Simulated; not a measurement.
Consider HgS (space group P3_221, No. 154; made of chains).

```xyz
6
Lattice="4.4667 0.0000 0.0000 -2.2334 3.8683 0.0000 0.0000 0.0000 9.7591" Properties=species:S:1:pos:R:3 pbc="T T T"
Hg     3.4371     0.0000     6.5061
Hg    -1.7185     2.9766     3.2530
Hg     0.5148     0.8917     0.0000
S      1.9951     0.0000     1.6265
S     -0.9975     1.7278     8.1326
S      1.2358     2.1405     4.8795
```

Cartesian axes are those of the cell as printed.

The values are results of PBE (PAW, scalar-relativistic without spin-orbit coupling), earlier PAW set, not measurements.

Modification: strain tensor (xx, yy, zz, yz, xz, xy) = (−1.20, +0.32, +3.34, −0.92, −0.26, −0.44) %, atoms relaxed at fixed cell.

### Question
How does this affect the valley order and energy relative to the base?

### Answer
The valley order (the lowest conduction-band minima on the path, energy above the VBM, named in the base's zone) is Γ 1.81 eV; M (1/2, 0, 0) 2.28 eV; M (1/2, 1/2, 0) 2.28 eV; M (0, 1/2, 0) 2.29 eV; the energy grows by 2.8 meV/atom.

With Hg present, leaving out spin-orbit coupling can change the band edges. The levels and masses belong to the bands next to the band gap. Stability against distortions was not tested. No dispersion term is included, though the crystal is made of layers, chains or molecules, so its spacings can come out too wide.
